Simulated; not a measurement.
Input and output of a self-consistent single point for a (100) slab of Pb (cut from a parent of space group no. 225; 4 atoms in the cell).

Method: PBE, PAW files (plane waves).

```
CELL_PARAMETERS angstrom
      3.46884     0.00000     0.00000
     -3.46884     3.46884     0.00000
      0.00000     0.00000    23.48430
ATOMIC_POSITIONS crystal
  Pb 0.00000 0.00000 0.44689
  Pb 0.00000 0.50000 0.34065
  Pb 0.00000 0.00000 0.65935
  Pb 0.00000 0.50000 0.55311
```

Reference input (self-consistent single point, DFT, PBE, plane waves, PAW files): basis.ecutwfc = 30.9 Ry; kpoints.mp_grid.grid = 11 11 1; hamiltonian.xc = pbe; hamiltonian.pseudopotentials = {kind: paw} (the program's default PAW files); scf.occupations.method = cold; scf.occupations.width = 0.0037 Ry; efield.axis = 3; efield.dipole_correction = true. This run's input differs from it in these lines:

Input:
```diff
@@ -12,3 +12,3 @@
 basis:
-  ecutwfc: 30.9 Ry
+  ecutwfc: 46.3 Ry
 kpoints:
```

The program printed (abridged):

```
SCF iter   1: F=—  HF=-47634.939654 eV  |F-HF|=—  |Δ(HF+E_count)|=         —  Δρ=6.40e-3  dr2=8.66e-1  ethr=1.47e-3  p=-0.000 e·Å  D=-8.51e-15 V/Å  ΔV_dip=0.00 eV  dr2_dipole=6.94e-12  V_vac-E_F(+/−)=4.77/4.77 eV  ⟨swp⟩=1.0  Hψ=4299  notcnv=0
all-band conjugate gradients solve this SCF's bands
efield: sawtooth ramp at fractional position 0.9500 (placed from the atoms, in the widest stretch of the axis that holds none …
   [... lines left out ...]
SCF iter   8: F=—  HF=-47634.814276 eV  |F-HF|=—  |Δ(HF+E_count)|=   4.47e-7  S|Δr|=    0.00e0  Δρ=5.88e-6  dr2=1.32e-7  ethr=3.26e-9  p=0.000 e·Å  D=3.06e-8 V/Å  ΔV_dip=-0.00 eV  dr2_dipole=5.64e-12  V_vac-E_F(+/−)=3.65/3.65 eV  ⟨swp⟩=3.0  Hψ=1332  [...]
SCF iter   9: F=-47634.814276 eV  HF=-47634.814276 eV  |F-HF|=1.63e-8  |Δ(HF+E_count)|=   1.01e-7  S|Δr|=    0.00e0  Δρ=9.54e-7  dr2=2.14e-8  ethr=1.79e-10  p=0.000 e·Å  D=3.68e-8 V/Å  ΔV_dip=-0.00 eV  dr2_dipole=5.60e-14  V_vac-E_F(+/−)=3.65/3.65 [...]
SCF 1 converged in 9 iterations: F = -47634.814276 eV  dr2 = 2.14e-8
Stability not checked (fill_not_monotonic)
Free energy (F): -47634.814276 eV
Internal energy: -47634.812439 eV  (E = F + TS)
E sigma→0 (E₀):  -47634.813664 eV
Entropy (-TS):   -0.001836 eV (-0.459 meV/atom)
Fermi energy:    2.764097 eV
Dipole field:    D = -0.000000 V/Å  (p = -0.000000 e·Å, saw-weighted, corrected)
Work function:   Φ+ = 3.6484 eV   Φ− = 3.6483 eV
Levels:          The Fermi level and band energies are counted from a zero that moves with the ramp; work functions are not
--- Forces (eV/Å), atoms counted from 1 ---
  atom   1  Pb     0.00000000     0.00000000    -0.53073584
  atom   2  Pb     0.00000000     0.00000000     0.15661430
  atom   3  Pb     0.00000000     0.00000000    -0.15661426
  atom   4  Pb    -0.00000000     0.00000000     0.53073519
```

The run converged in 9 iterations. Against the reference run the free energy falls by 1.0 meV/atom and the largest force stays at 0.531 eV/Å.

The starting cell comes from a database of computed structures (which also holds hypothetical and non-ambient phases and stackings), without a prior relaxation at this level. The slab is cut from that crystal, and its faces are unrelaxed. Its lattice was rescaled in the plane by a random factor within 2.5 % of one.
